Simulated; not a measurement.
**A computed series for KCl: response to strain**

The reference is KCl in the rock salt structure (space group Fm-3m, No. 225).

```
CELL_PARAMETERS angstrom
      0.00000     3.19072     3.19072
      3.19072     0.00000     3.19072
      3.19072     3.19072     0.00000
ATOMIC_POSITIONS crystal
  K  0.00000 0.00000 0.00000
  Cl 0.50000 0.50000 0.50000
```

Cartesian axes are those of the cell as printed.

Strains are applied to the cell and any free atomic positions relax.

Method: PBE (PAW; 420 eV plane waves; no SOC).

Notes on the quantities. energy relative to the base: free energy F.

```json
[
 {"variant": "base", "band gap": "5.05 eV", "energy relative to the base": "0 meV/atom", "volume per atom": "32.48 Å³"},
 {"variant": "tensor shear ε_xy = +0.57 %", "band gap": "5.04 eV", "energy relative to the base": "+0.1 meV/atom", "volume per atom": "32.48 Å³"},
 {"variant": "tensor shear ε_xy = +0.86 %", "band gap": "5.03 eV", "energy relative to the base": "+0.2 meV/atom", "volume per atom": "32.48 Å³"},
 {"variant": "tensor shear ε_xy = +0.29 %", "band gap": "5.04 eV", "energy relative to the base": "0.0 meV/atom", "volume per atom": "32.48 Å³"},
 {"variant": "tensor shear ε_xy = +1.43 %", "band gap": "5.02 eV", "energy relative to the base": "+0.5 meV/atom", "volume per atom": "32.48 Å³"},
 {"variant": "tensor shear ε_xy = +2.00 %", "band gap": "5.00 eV", "energy relative to the base": "+1.1 meV/atom", "volume per atom": "32.47 Å³"},
 {"variant": "tensor shear ε_xy = +1.14 %", "band gap": "5.02 eV", "energy relative to the base": "+0.3 meV/atom", "volume per atom": "32.48 Å³"},
 {"variant": "tensor shear ε_xy = +1.71 %", "band gap": "5.01 eV", "energy relative to the base": "+0.8 meV/atom", "volume per atom": "32.47 Å³"}
]
```

No phonon test of stability was made.
